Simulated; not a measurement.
```
Cu16Ti9B12
1.0
    5.17572     0.00000     0.00000
   -2.58786     4.48231     0.00000
    0.00000     0.00000    33.23100
Ti B Cu
9 12 16
Cartesian
  0.00000   0.00000   9.26639
  0.00000   2.98820   9.26710
  2.58786   1.49410   9.26773
  0.00000   0.00000  12.41963
  0.00000   2.98820  12.41983
  2.58786   1.49410  12.42256
  0.00000   0.00000  15.56333
  0.00000   2.98820  15.56652
  2.58786   1.49410  15.57048
  0.86261   1.49409  10.80833
  0.86263   4.48231  10.80833
 -1.72525   2.98822  10.80833
 -0.86263   4.48231  10.80833
  1.72525   2.98822  10.80833
 -0.86261   1.49409  10.80833
  0.86282   1.49416  14.02709
  0.86247   4.48245  14.02709
 -1.72529   2.98800  14.02709
 -0.86247   4.48245  14.02709
  1.72529   2.98800  14.02709
 -0.86282   1.49416  14.02709
  0.00000   1.49753  17.75820
 -1.29096   3.73354  17.75820
  2.58786   1.49410  17.97427
  1.29096   3.73354  17.75820
  0.00000   0.00000  19.84296
 -1.26887   2.25562  19.87787
  2.58786  -0.02894  19.87787
  1.26887   2.25562  19.87787
  3.88179   0.74705  21.87703
  2.58786   2.98820  21.87703
  1.29393   0.74705  21.87703
  0.00000   2.98820  21.90044
  0.00000   1.49410  23.90477
 -1.29393   3.73526  23.90477
  2.58786   1.49410  23.89796
  1.29393   3.73526  23.90477
```

These are PBE+D3(BJ) (plane waves to 420 eV, PAW) values and carry that method's errors. No spin–orbit coupling; the runs are not spin-polarised. Its k-point mesh 7×7×1, Fermi–Dirac width 0.05 eV. A dipole correction is on.

Name the layers and their stacking, and give its binding.

Cu-slab (2×2) on TiB2(0001), Ti-ended-slab (√3×√3), started at antiparallel, shifted by (1/3,2/3) (layers strained to one cell); the local minimum reached from a spacing of 2.6 Å, and another start can end elsewhere.
The step of the vacuum level across the stack (top less bottom) is -0.01 eV, the in-plane strain of Cu-slab against the same thin slab relaxed alone comes out as +4.0 % and the interaction energy of the frozen layers is -301.2 meV/Å². The interaction energy without the D3 term at this geometry is -204.3 meV/Å² and the work functions of the lower and upper faces comes out as 4.70 and 4.69 eV.
